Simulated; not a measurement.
**Energy of BAs (space group No. 194) less that of zinc-blende BAs, by level of theory**

The No. 194 phase is a hypothetical layered crystal of the β-GaS type, with B–B pairs inside each layer. No measured value is used here.

Put these levels in order of the energy of BAs (space group No. 194) less that of zinc-blende BAs that they give for BAs, smallest first: PBE, PBE-D3(BJ), PBEsol.

PBE (381 meV/atom), PBEsol (392 meV/atom), PBE-D3(BJ) (400 meV/atom)

Each level is taken at its own relaxed cell. The program's density-functional and Hartree–Fock values are scalar-relativistic unless marked +SOC, with PAW data made under PBE.
